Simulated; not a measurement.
The slab is beta-cristobalite SiO2(100) with geminal silanols, 2x2 cell, lowest Si atoms H-capped and held; cell 10.3 x 10.3 Å; in-plane lattice constant set by hand; about 5 Å thick over the host's atoms, 20 atoms held. Computed with PBE-D3(BJ) (plane waves to 420 eV, PAW). Sampling: 1x1x1 k points. The slab states were run without spin polarisation. A thicker slab, a larger cell or a denser mesh can move such energies by a tenth of an eV or more. All energies are electronic energies at 0 K, without vibrations. Each state was relaxed from one prepared geometry.

One TMG a cell is brought to beta-cristobalite SiO2(100) with geminal silanols. Relaxed result near the molecule:

```csv
atom,x (Å),y (Å),z (Å)
Si(3),5.296,5.521,5.720
O(15),0.549,6.832,4.883
O(19),5.722,6.826,4.857
O(36),1.503,10.363,6.601
H(37),1.464,9.616,7.231
O(40),1.534,5.086,6.530
H(41),1.403,4.456,7.255
O(44),4.097,11.075,6.785
H(45),3.152,10.839,6.609
O(46),6.659,10.344,6.619
H(47),6.525,9.676,7.322
O(48),6.627,5.192,6.644
H(49),6.523,4.463,7.274
O(50),4.035,5.881,6.713
H(51),3.108,5.559,6.516
Ga(a0),3.978,6.873,8.734
C(a1),4.036,5.196,9.790
H(a2),3.241,4.497,9.494
H(a3),5.001,4.682,9.686
H(a4),3.897,5.417,10.858
C(a5),5.617,8.007,8.583
H(a6),6.096,7.830,7.609
H(a7),5.311,9.060,8.676
H(a8),6.357,7.782,9.360
C(a9),2.254,7.824,8.399
H(a10),2.162,7.916,7.307
H(a11),1.368,7.300,8.775
H(a12),2.303,8.821,8.860
```

**Question.** What is the adsorption energy against the free TMG and the slab before, and how much of it is dispersion?

**Answer.** -0.87 eV (negative: bound); the D3 term gives -0.48 eV of it. Bonds to the surface: O(50)-Ga(a0) 2.25 Å.

Here TMG is trimethylgallium. The cristobalite slab is an idealised model of a hydroxylated silica surface, not a relaxed bulk phase.
